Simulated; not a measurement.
Consider the energy of one form of LiF over another. The value is E(A) − E(B), in meV per atom.

A: LiF (zinc blende, F-43m), 2 atoms in the cell; this is a structure built by hand that this text hasn't matched to a measured one, k-point mesh 14×14×14 on the run's own vectors.
```yaml
crystal:
  lattice:
    - [0.00000, 2.18189, 2.18189]
    - [2.18189, 0.00000, 2.18189]
    - [2.18189, 2.18189, 0.00000]
  atoms:
    - { symbol: Li, position: [0.00000, 0.00000, 0.00000] }
    - { symbol: F, position: [0.25000, 0.25000, 0.25000] }
```

B: LiF (rock salt, Fm-3m), 2 atoms in the cell, k-point mesh 14×14×14 on the run's own vectors.
```xyz
2
Lattice="0.0000 2.0336 2.0336 2.0336 0.0000 2.0336 2.0336 2.0336 0.0000" Properties=species:S:1:pos:R:3 pbc="T T T"
Li     0.0000     0.0000     0.0000
F      2.0336     2.0336     2.0336
```

All numbers come from an electronic-structure code, plane waves with PAW, the program's default PAW set, cutoff 420 eV, 500 eV for r2SCAN. The structures are at rest with PBE; other levels are single points on them. HSE06 runs on coarser k-point meshes, mended by the PBE difference between the two meshes. Neutral cells; Fermi-Dirac smearing of at most 0.05 eV in the solids, energies taken to zero width. The lattices are those relaxed with PBE, so at other levels the solids can be strained, which adds to the spread. A dispersion term (D3(BJ), or D4 for r2SCAN) was computed beside these levels and is taken off wherever the name lacks it. Nuclei at rest; no vibrational terms.

### Question
What value does r2SCAN give?

### Answer
42 meV/atom for A less B, so LiF (rock salt, Fm-3m) (B) lies lower.

### Question
What do the other levels give, and how wide is the spread?

### Answer
| Functional | value (meV/atom) | less r2SCAN |
|---|---|---|
| HSE06 | 11 | -31 |

The levels span 31 meV/atom, from HSE06 (11) to r2SCAN (42).
